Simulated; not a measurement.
Take MgSe in the rock salt structure (space group Fm-3m, No. 225; a = 5.472 Å) as the base. Axes: x, y, z lie along the cube axes.

All numbers come from r2SCAN (PAW; 500 eV plane waves; without spin-orbit coupling).

A first run, uniaxial strain ε_zz = −1.15 %, gives secant values C11 ≈ 130 GPa and C12 ≈ 38 GPa from its stress. A second run applies isotropic strain +2.47 %.

Q: What does linear elasticity predict for the bulk modulus −ΔP/(ΔV/V₀) in the second run, and what does the run give?

A: Linear elasticity: (C11 + 2 C12)/3 = 69 GPa. The run gives 55 GPa; any difference comes from nonlinear terms at these strains and numerical noise.

Whether these cells are dynamically stable was not tested.
